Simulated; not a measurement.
Take Al2Cu (space group I4/mcm, No. 140; a = 6.059 Å, c = 4.874 Å) as the base.

Structures relaxed with PBE/PAW, scalar-relativistic without spin-orbit coupling, earlier PAW set.

Base:

Simulated powder pattern, Cu Kα1, λ = 1.54056 Å (kinematic, ideal powder, no thermal factors, no anomalous dispersion; the 14 strongest lines at most, above 2 %, up to 2θ = 90°):

```
2θ (°)  I/Imax (%)    hkl
------  ----------  -----
20.71          100  (110)
29.46           34  (200)
37.96           52  (211)
42.15           34  (220)
42.65           78  (112)
47.41           76  (310)
47.86           63  (202)
57.21           15  (222)
61.51           10  (312)
67.12          9.3  (213)
69.29           16  (420)
73.56           21  (402)
77.38           25  (332)
81.15          8.0  (422)
```

It is then changed as follows: every Cu is replaced by P, then cell and atoms are relaxed.

Problem. Predict the new powder pattern.

Solution. 
Simulated powder pattern, Cu Kα1, λ = 1.54056 Å (kinematic, ideal powder, no thermal factors, no anomalous dispersion; the 14 strongest lines at most, above 2 %, up to 2θ = 90°):

| 2θ (°) | d (Å) | I/Imax (%) | hkl |
|---|---|---|---|
| 23.36 | 3.805 | 30 | (110) |
| 25.78 | 3.453 | 13 | (002) |
| 35.06 | 2.557 | 72 | (112) |
| 39.63 | 2.272 | 89 | (211) |
| 42.56 | 2.122 | 100 | (202) |
| 47.77 | 1.902 | 22 | (220) |
| 52.99 | 1.727 | 22 | (004) |
| 53.83 | 1.702 | 34 | (310) |
| 55.17 | 1.664 | 33 | (213) |
| 73.84 | 1.282 | 21 | (411) |
| 74.09 | 1.279 | 12 | (224) |
| 78.92 | 1.212 | 22 | (314) |
| 80.63 | 1.191 | 24 | (332) |
| 85.45 | 1.135 | 14 | (413) |

The indices refer to each structure's own conventional cell; one index is shown for lines that coincide.

Whether these cells are dynamically stable was not tested. As relaxed here, Al2P is a hypothetical phase, not in the database extracts checked. All final runs are without spin polarisation. Al2P changed shape or symmetry markedly on relaxing and may have left the parent's structure type.
